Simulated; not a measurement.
Response to strain in BeSe

Consider BeSe in the zinc blende structure (space group F-43m, No. 216; a = 5.178 Å). Axes: x, y, z lie along the cube axes.

Strains are applied to the cell and any free atomic positions relax.

All numbers come from PBE, PAW, 420 eV (scalar-relativistic without spin-orbit coupling).

Candidates:
(a) uniaxial strain ε_zz = −1.50 %
(b) uniaxial strain ε_zz = +1.00 %
(c) uniaxial strain ε_zz = −0.50 %

Before the change:

The band gap is 2.67 eV.

Question: Order them by band gap, highest first.

Answer: (b) uniaxial strain ε_zz = +1.00 % (2.66 eV), (c) uniaxial strain ε_zz = −0.50 % (2.62 eV), (a) uniaxial strain ε_zz = −1.50 % (2.52 eV)

Whether these cells are dynamically stable was not tested.
